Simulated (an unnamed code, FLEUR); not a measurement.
A FLEUR input for a self-consistent single point of LaGe₃Os (I4mm, 5 atoms in the cell) (DFT, LDA (Vosko-Wilk-Nusair), all-electron FLAPW (FLEUR), scalar-relativistic valence):

Input of the input generator:

```
LaGe3Os FLAPW
&input film=f /
-2.2244550000 2.2244550000 5.0905150000
2.2244550000 -2.2244550000 5.0905150000
2.2244550000 2.2244550000 -5.0905150000
1.8897261246
1.0 1.0 1.0

5
57 0.9983400000 0.9983400000 0.0000000000
32 0.4256400000 0.4256400000 0.0000000000
32 0.2596600000 0.7596600000 0.5000000000
32 0.7596600000 0.2596600000 0.5000000000
76 0.6586900000 0.6586900000 0.0000000000

&comp jspins=1 /
&exco xctyp='vwn' /
&kpt div1=6 div2=6 div3=6 gamma=t /
&end /
```

```xml
<?xml version="1.0" encoding="UTF-8" standalone="no"?>
<fleurInput fleurInputVersion="0.39">
   <comment>
      LaGe3Os FLAPW                                                                                       
   </comment>
   <calculationSetup>
      <cutoffs Kmax="3.9" Gmax="11.7" GmaxXC="11.7" numbands="0"/>
      <scfLoop itmax="80" minDistance="0.00001" maxIterBroyd="15" imix="Anderson" alpha="0.05" precondParam="0.0" spinf="2.0"/>
      <coreElectrons ctail="T" frcor="F" kcrel="0" coretail_lmax="0"/>
      <xcFunctional name="vwn" relativisticCorrections="F"/>
      <magnetism jspins="1"/>
      <soc l_soc="F" theta="0.0" phi="0.0" spav="F"/>
      <expertModes spex="0" secvar="F"/>
      <geometryOptimization l_f="T" forcealpha="1.0" forcemix="BFGS" epsdisp="0.00001" epsforce="0.00001"/>
      <ldaU l_linMix="F" mixParam="0.05" spinf="1.0"/>
   </calculationSetup>
   <cell>
      <bzIntegration valenceElectrons="67.0" mode="hist" fermiSmearingEnergy="0.00367493">
         <kPointListSelection listName="default-1"/>
         <!-- k-points included here -->
         <xi:include xmlns:xi="http://www.w3.org/2001/XInclude" href="kpts.xml"> </xi:include>
      </bzIntegration>
      <!-- symmetry operations included here -->
      <xi:include xmlns:xi="http://www.w3.org/2001/XInclude" href="sym.xml"> </xi:include>
      <bulkLattice scale="1.0">
         <bravaisMatrix>
            <row-1>   -4.2036107264970921     4.2036107264970921     9.6196791831681683</row-1>
            <row-2>    4.2036107264970921    -4.2036107264970921     9.6196791831681683</row-2>
            <row-3>    4.2036107264970921     4.2036107264970921    -9.6196791831681683</row-3>
         </bravaisMatrix>
      </bulkLattice>
   </cell>
   <atomSpecies>
      <species name="Lanthanum (La)" element="La" atomicNumber="57">
         <mtSphere radius="2.63" gridPoints="925" logIncrement="0.014"/>
         <atomicCutoffs lmax="10" lnonsphr="8"/>
         <electronConfig flipSpins="F">
            <coreConfig>(1s1/2) (2s1/2) (2p1/2) (2p3/2) (3s1/2) (3p1/2) (3p3/2) (4s1/2) (3d3/2) (3d5/2) (4p1/2) (4p3/2) (4d3/2) (4d5/2)</coreConfig>
            <valenceConfig>(5s1/2) (5p1/2) (5p3/2) (6s1/2) (5d3/2) (5d5/2)</valenceConfig>
            <stateOccupation state="(5d3/2)" spinUp="0.2" spinDown="0.2"/>
            <stateOccupation state="(5d5/2)" spinUp="0.3" spinDown="0.3"/>
         </electronConfig>
         <energyParameters s="6" p="6" d="5" f="4"/>
         <lo type="SCLO" l="0" n="5" eDeriv="0"/>
         <lo type="SCLO" l="1" n="5" eDeriv="0"/>
      </species>
      <species name="Germanium (Ge)" element="Ge" atomicNumber="32">
         <mtSphere radius="2.05" gridPoints="725" logIncrement="0.017"/>
         <atomicCutoffs lmax="8" lnonsphr="6"/>
         <electronConfig flipSpins="F">
            <coreConfig>(1s1/2) (2s1/2) (2p1/2) (2p3/2) (3s1/2) (3p1/2) (3p3/2)</coreConfig>
            <valenceConfig>(4s1/2) (3d3/2) (3d5/2) (4p1/2) (4p3/2)</valenceConfig>
            <stateOccupation state="(4p1/2)" spinUp="0.3333333333333" spinDown="0.3333333333333"/>
            <stateOccupation state="(4p3/2)" spinUp="0.6666666666667" spinDown="0.6666666666667"/>
         </electronConfig>
         <energyParameters s="4" p="4" d="3" f="4"/>
      </species>
      <species name="Osmium (Os)" element="Os" atomicNumber="76">
         <mtSphere radius="2.05" gridPoints="725" logIncrement="0.018"/>
         <atomicCutoffs lmax="8" lnonsphr="6"/>
         <electronConfig flipSpins="F">
            <coreConfig>(1s1/2) (2s1/2) (2p1/2) (2p3/2) (3s1/2) (3p1/2) (3p3/2) (4s1/2) (3d3/2) (3d5/2) (4p1/2) (4p3/2) (5s1/2) (4d3/2) (4d5/2) (4f5/2) (4f7/2)</coreConfig>
            <valenceConfig>(5p1/2) (5p3/2) (6s1/2) (5d3/2) (5d5/2)</valenceConfig>
            <stateOccupation state="(5d3/2)" spinUp="1.2" spinDown="1.2"/>
            <stateOccupation state="(5d5/2)" spinUp="1.8" spinDown="1.8"/>
         </electronConfig>
         <energyParameters s="6" p="6" d="5" f="5"/>
         <lo type="SCLO" l="1" n="5" eDeriv="0"/>
      </species>
   </atomSpecies>
   <atomGroups>
      <atomGroup species="Lanthanum (La)">
         <relPos label="                   1">-.0016600000 -.0016600000 .0000000000</relPos>
         <force calculate="T" relaxXYZ="TTT"/>
      </atomGroup>
      <atomGroup species="Germanium (Ge)">
         <relPos label="                   2">.4256400000 .4256400000 .0000000000</relPos>
         <force calculate="T" relaxXYZ="TTT"/>
      </atomGroup>
      <atomGroup species="Germanium (Ge)">
         <relPos label="                   3">.2596600000 -.2403400000 1.000/2.000</relPos>
         <relPos label="                   4">-.2403400000 .2596600000 1.000/2.000</relPos>
         <force calculate="T" relaxXYZ="TTT"/>
      </atomGroup>
      <atomGroup species="Osmium (Os)">
         <relPos label="                   5">-.3413100000 -.3413100000 .0000000000</relPos>
         <force calculate="T" relaxXYZ="TTT"/>
      </atomGroup>
   </atomGroups>
   <output dos="F" band="F" slice="F">
      <checks vchk="F" cdinf="F"/>
      <bandDOS minEnergy="-.5*Htr" maxEnergy="0.5*Htr" sigma="0.015" storeEVData="T"/>
      <vacuumDOS vacdos="F" integ="F" star="F" nstars="0" locx1="0.0" locy1="0.0" locx2="0.0" locy2="0.0" nstm="0" tworkf="0.0"/>
      <unfoldingBand unfoldBand="F" supercellX="1" supercellY="1" supercellZ="1"/>
      <plotting iplot="0" polar="F">
         <plot TwoD="T" vec1="  1.0  0.0  0.0" vec2="  0.0  1.0  0.0" vec3="  0.0  0.0  1.0" zero="  0.0  0.0  0.0" file="plot"/>
      </plotting>
      <chargeDensitySlicing numkpt="0" minEigenval="0.0" maxEigenval="0.0" nnne="0" pallst="F"/>
      <specialOutput eonly="F"/>
      <magneticCircularDichroism mcd="F" energyLo="-10.0" energyUp="0.0"/>
   </output>
  <!-- We include the file relax.xml here to enable relaxations (see documentation) -->
  <xi:include xmlns:xi="http://www.w3.org/2001/XInclude" href="relax.xml"> <xi:fallback/> </xi:include>
</fleurInput>
```

Q: Give the unnamed-code input for the same structure, mesh, smearing and functional.

A: One input that does it (others would too):

Unnamed-code input:
```yaml
crystal:
  lattice:
    - [-2.224455, 2.224455, 5.090515]
    - [2.224455, -2.224455, 5.090515]
    - [2.224455, 2.224455, -5.090515]
  atoms:
    - { symbol: La, position_ang: [0.000000, -0.000000, 10.164129] }
    - { symbol: Ge, position_ang: [0.000000, -0.000000, 4.333454] }
    - { symbol: Ge, position_ang: [2.224455, 0.000000, 2.643606] }
    - { symbol: Ge, position_ang: [0.000000, 2.224455, 2.643606] }
    - { symbol: Os, position_ang: [-0.000000, 0.000000, 6.706143] }
kpoints:
  mp_grid: { grid: [6, 6, 6] }
hamiltonian:
  xc: lda
  pseudopotentials: { paw: { folder: ./paw }, kind: paw }
scf:
  occupations: { method: fermi_dirac, width: 0.1 }
output:
  forces: true
  eigenvalues: true
  stress: true
```

Basis settings and potentials, where a program has them, do not carry over. This input uses DFT, LDA (PW92), plane waves, PAW files made with PBE. LDA parametrisations can differ slightly between programs.

The starting cell comes from a database of computed structures (which also holds hypothetical and non-ambient phases and stackings), without a prior relaxation at this level.
